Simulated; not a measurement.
Step 13 of a relaxation of a melt-quenched model of amorphous silicon (Si$_{64}$). It is a model cell: composition and starting density were chosen by hand, and all elements were melted together.

```yaml
crystal:
  lattice:
    - [10.96804, 0.00000, 0.00000]
    - [0.00000, 10.96804, 0.00000]
    - [0.00000, 0.00000, 10.96804]
  atoms:
    - { symbol: Si, position: [0.84394, 0.69323, 0.52989] }
    - { symbol: Si, position: [0.86596, 0.43876, 0.82199] }
    - { symbol: Si, position: [0.18798, 0.98735, 0.92431] }
    - { symbol: Si, position: [0.34048, 0.14881, 0.92912] }
    - { symbol: Si, position: [0.57225, 0.97327, 0.23461] }
    - { symbol: Si, position: [0.07220, 0.96973, 0.57140] }
    - { symbol: Si, position: [0.95717, 0.78517, 0.84737] }
    - { symbol: Si, position: [0.97874, 0.64404, 0.36722] }
    - { symbol: Si, position: [0.05242, 0.45632, 0.45030] }
    - { symbol: Si, position: [0.26582, 0.88821, 0.63525] }
    - { symbol: Si, position: [0.07523, 0.92923, 0.10131] }
    - { symbol: Si, position: [0.43492, 0.44315, 0.12703] }
    - { symbol: Si, position: [0.29721, 0.06389, 0.38014] }
    - { symbol: Si, position: [0.67027, 0.58790, 0.46147] }
    - { symbol: Si, position: [0.74819, 0.83340, 0.84534] }
    - { symbol: Si, position: [0.75818, 0.55365, 0.26755] }
    - { symbol: Si, position: [0.89864, 0.05666, 0.12355] }
    - { symbol: Si, position: [0.28044, 0.56492, 0.67099] }
    - { symbol: Si, position: [0.17984, 0.22195, 0.29805] }
    - { symbol: Si, position: [0.79060, 0.19565, 0.37979] }
    - { symbol: Si, position: [0.36855, 0.31468, 0.78301] }
    - { symbol: Si, position: [0.74608, 0.01566, 0.97041] }
    - { symbol: Si, position: [0.61617, 0.68517, 0.93311] }
    - { symbol: Si, position: [0.15235, 0.31789, 0.76577] }
    - { symbol: Si, position: [0.72737, 0.97369, 0.68071] }
    - { symbol: Si, position: [0.56170, 0.89425, 0.43472] }
    - { symbol: Si, position: [0.44594, 0.14427, 0.24924] }
    - { symbol: Si, position: [0.08205, 0.49131, 0.65702] }
    - { symbol: Si, position: [0.27947, 0.60976, 0.88505] }
    - { symbol: Si, position: [0.18205, 0.71646, 0.34424] }
    - { symbol: Si, position: [0.93592, 0.27904, 0.11690] }
    - { symbol: Si, position: [0.85623, 0.09211, 0.80393] }
    - { symbol: Si, position: [0.46819, 0.50061, 0.91481] }
    - { symbol: Si, position: [0.77948, 0.63831, 0.07340] }
    - { symbol: Si, position: [0.52114, 0.33779, 0.29494] }
    - { symbol: Si, position: [0.77524, 0.42581, 0.01988] }
    - { symbol: Si, position: [0.23632, 0.90081, 0.24852] }
    - { symbol: Si, position: [0.03079, 0.97403, 0.78008] }
    - { symbol: Si, position: [0.53898, 0.05839, 0.90262] }
    - { symbol: Si, position: [0.42238, 0.84668, 0.13750] }
    - { symbol: Si, position: [0.12160, 0.55441, 0.04461] }
    - { symbol: Si, position: [0.29023, 0.82024, 0.83926] }
    - { symbol: Si, position: [0.96442, 0.47848, 0.20882] }
    - { symbol: Si, position: [0.69170, 0.23982, 0.56970] }
    - { symbol: Si, position: [0.25209, 0.40193, 0.39127] }
    - { symbol: Si, position: [0.30517, 0.71273, 0.51935] }
    - { symbol: Si, position: [0.37723, 0.39641, 0.57760] }
    - { symbol: Si, position: [0.47690, 0.85365, 0.93218] }
    - { symbol: Si, position: [0.98579, 0.72742, 0.05000] }
    - { symbol: Si, position: [0.57552, 0.40168, 0.49566] }
    - { symbol: Si, position: [0.78042, 0.99877, 0.29376] }
    - { symbol: Si, position: [0.72496, 0.34496, 0.23108] }
    - { symbol: Si, position: [0.42090, 0.00639, 0.55315] }
    - { symbol: Si, position: [0.99809, 0.25536, 0.40977] }
    - { symbol: Si, position: [0.49206, 0.69509, 0.41349] }
    - { symbol: Si, position: [0.31080, 0.24877, 0.11878] }
    - { symbol: Si, position: [0.25210, 0.54949, 0.22524] }
    - { symbol: Si, position: [0.92448, 0.62161, 0.72006] }
    - { symbol: Si, position: [0.86816, 0.26881, 0.68928] }
    - { symbol: Si, position: [0.03496, 0.37498, 0.94263] }
    - { symbol: Si, position: [0.06073, 0.18782, 0.60932] }
    - { symbol: Si, position: [0.77488, 0.89521, 0.48814] }
    - { symbol: Si, position: [0.55687, 0.11102, 0.68547] }
    - { symbol: Si, position: [0.46264, 0.64552, 0.20402] }
```

Calculation: PBE, scalar-relativistic without spin-orbit coupling (plane waves to 420 eV, PAW). Sampling: one k-point at (1/4, 1/4, 1/4); Fermi-Dirac width 0.05 eV; no spin polarisation.

Problem. Predict the force on each atom.

Solution. 
```csv
atom,Fx,Fy,Fz
Si1,-0.03,-0.03,0.03
Si2,-0.11,0.05,-0.03
Si3,0.00,0.00,-0.01
Si4,0.05,0.03,0.07
Si5,0.03,-0.01,-0.06
Si6,0.01,0.00,0.05
Si7,0.03,0.00,0.00
Si8,-0.19,-0.14,0.08
Si9,-0.05,-0.01,-0.05
Si10,0.02,-0.02,0.00
Si11,0.05,0.02,-0.01
Si12,-0.05,-0.05,-0.03
Si13,0.06,0.02,0.01
Si14,-0.06,-0.04,0.02
Si15,-0.01,0.03,-0.01
Si16,0.08,0.42,0.15
Si17,0.00,-0.03,0.02
Si18,0.08,-0.02,0.00
Si19,0.06,-0.01,-0.03
Si20,0.00,0.04,0.05
Si21,-0.01,0.08,0.03
Si22,-0.01,-0.01,0.00
Si23,-0.03,0.06,0.01
Si24,-0.10,0.02,0.02
Si25,-0.01,-0.02,-0.03
Si26,-0.01,-0.03,0.02
Si27,0.15,-0.02,0.08
Si28,-0.05,0.00,0.17
Si29,-0.02,0.04,-0.13
Si30,0.00,0.01,-0.04
Si31,-0.05,0.02,0.08
Si32,0.01,-0.01,-0.02
Si33,-0.05,-0.06,0.06
Si34,0.01,0.06,0.01
Si35,0.25,-0.01,-0.09
Si36,-0.07,0.09,-0.07
Si37,0.02,0.03,0.00
Si38,0.01,0.00,-0.06
Si39,-0.06,0.05,-0.09
Si40,-0.01,-0.02,0.00
Si41,0.08,-0.04,-0.11
Si42,0.01,0.01,-0.04
Si43,0.17,-0.12,-0.18
Si44,-0.07,0.01,0.05
Si45,-0.05,0.02,0.01
Si46,-0.11,-0.03,0.03
Si47,-0.07,0.03,0.10
Si48,-0.02,0.00,0.02
Si49,0.00,0.03,0.01
Si50,-0.03,-0.04,-0.02
Si51,0.01,0.05,-0.02
Si52,0.10,-0.40,-0.05
Si53,0.00,-0.01,-0.03
Si54,0.01,-0.02,0.09
Si55,-0.07,0.00,-0.06
Si56,-0.13,0.11,-0.14
Si57,-0.01,0.05,0.01
Si58,-0.02,-0.04,-0.03
Si59,-0.01,0.03,0.07
Si60,0.18,0.00,0.09
Si61,-0.01,-0.02,-0.03
Si62,-0.08,-0.05,0.03
Si63,0.16,-0.16,-0.01
Si64,0.03,0.03,0.02
```
(forces in eV/Å)
